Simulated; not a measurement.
Starting structure for H on the unreconstructed (100) surface of rock-salt NbC (top plane C + Nb), one in a 2x2 cell, started at the site 'bridge C-Nb (span 2.2 Å)'.

```yaml
crystal:
  lattice:
    - [6.34306, 0.00000, 0.00000]
    - [0.00000, 6.34306, 0.00000]
    - [0.00000, 0.00000, 26.00000]
  atoms:
    - { symbol: C, position: [0.00000, 0.00000, 0.36941] }
    - { symbol: C, position: [0.00000, 0.50000, 0.36941] }
    - { symbol: C, position: [0.50000, 0.00000, 0.36941] }
    - { symbol: C, position: [0.50000, 0.50000, 0.36941] }
    - { symbol: Nb, position: [0.25000, 0.25000, 0.37601] }
    - { symbol: Nb, position: [0.25000, 0.75000, 0.37601] }
    - { symbol: Nb, position: [0.75000, 0.25000, 0.37601] }
    - { symbol: Nb, position: [0.75000, 0.75000, 0.37601] }
    - { symbol: C, position: [0.25000, 0.25000, 0.45496] }
    - { symbol: C, position: [0.25000, 0.75000, 0.45496] }
    - { symbol: C, position: [0.75000, 0.25000, 0.45496] }
    - { symbol: C, position: [0.75000, 0.75000, 0.45496] }
    - { symbol: Nb, position: [0.00000, 0.00000, 0.45924] }
    - { symbol: Nb, position: [0.00000, 0.50000, 0.45924] }
    - { symbol: Nb, position: [0.50000, 0.00000, 0.45924] }
    - { symbol: Nb, position: [0.50000, 0.50000, 0.45924] }
    - { symbol: C, position: [0.00000, 0.00000, 0.54504] }
    - { symbol: C, position: [0.00000, 0.50000, 0.54504] }
    - { symbol: C, position: [0.50000, 0.00000, 0.54504] }
    - { symbol: C, position: [0.50000, 0.50000, 0.54504] }
    - { symbol: Nb, position: [0.25000, 0.25000, 0.54076] }
    - { symbol: Nb, position: [0.25000, 0.75000, 0.54076] }
    - { symbol: Nb, position: [0.75000, 0.25000, 0.54076] }
    - { symbol: Nb, position: [0.75000, 0.75000, 0.54076] }
    - { symbol: C, position: [0.25000, 0.25000, 0.63059] }
    - { symbol: C, position: [0.25000, 0.75000, 0.63059] }
    - { symbol: C, position: [0.75000, 0.25000, 0.63059] }
    - { symbol: C, position: [0.75000, 0.75000, 0.63059] }
    - { symbol: Nb, position: [0.00000, 0.00000, 0.62399] }
    - { symbol: Nb, position: [0.00000, 0.50000, 0.62399] }
    - { symbol: Nb, position: [0.50000, 0.00000, 0.62399] }
    - { symbol: Nb, position: [0.50000, 0.50000, 0.62399] }
    - { symbol: H, position: [0.12500, 0.12500, 0.68751] }
```

Method: PBE (plane waves to 420 eV, PAW).

Model: 33-atom slab, 6.8 Å thick at the start under the adsorbate (thin: gaps and levels are the slab's own), 5x5x1 mesh, Fermi-Dirac 0.1 eV, dipole correction, 16 atoms held, the rest relaxed; held to the start's symmetry, so lower structures may exist; no spin, no spin-orbit, no U, no dispersion correction.

**Question.** Relax this start: what structure results, and what is the energy change?

**Answer.** the energy falls by 0.63 eV. Largest moves (Å, atoms counted from 1):

```csv
atom,Δx,Δy,Δz
H33,-0.78,-0.78,0.35
Nb29,0.00,0.00,0.17
Nb21,-0.04,-0.04,0.02
Nb22,-0.04,0.04,0.02
Nb23,0.04,-0.04,0.02
Nb24,0.04,0.04,0.02
Nb32,0.00,0.00,-0.03
C17,0.00,0.00,-0.02
```

Path of the relaxation:

| step | E − E_final (eV) | largest force component (eV/Å) |
|---|---|---|
| 1 | 0.634 | 2.037 |
| 2 | 0.476 | 1.234 |
| 3 | 0.268 | 0.625 |
| 4 | 0.133 | 0.262 |
| 5 | 0.066 | 0.177 |
| 6 | 0.023 | 0.090 |
| 7 | 0.002 | 0.030 |
| 8 | 0.000 | 0.005 |
